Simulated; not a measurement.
# Response to strain in TiB2

Base system: TiB₂ (space group P6/mmm, No. 191; a = 3.0174 Å, c = 3.1851 Å). Axes: x lies along a and z along c of the hexagonal cell.

Strains are applied to the cell and any free atomic positions relax. Under uniaxial strain the other cell strains are held at zero.

Levels (PAW): PBEsol (420 eV, no SOC); r2SCAN (500 eV, no spin-orbit coupling).

Pressures by level, all at the geometries relaxed with PBEsol:

```
case                              PBEsol    r2SCAN
------------------------------  --------  --------
base                             0.0 GPa   4.1 GPa
isotropic strain −4.20 %        44.1 GPa  50.0 GPa
isotropic strain −2.33 %        21.7 GPa  26.7 GPa
uniaxial strain ε_xx = +1.63 %  -4.4 GPa  -0.5 GPa
uniaxial strain ε_zz = −1.77 %   4.3 GPa   8.7 GPa
uniaxial strain ε_zz = +1.37 %  -3.0 GPa   1.0 GPa
```

Single points use the geometry relaxed with PBEsol. Their cutoffs differ, which shifts pressures a little. TiB₂ is a metal, and the k-mesh (13×13×10) was not converged specially for it. Whether these cells are dynamically stable was not tested. The final runs are not spin-polarised.
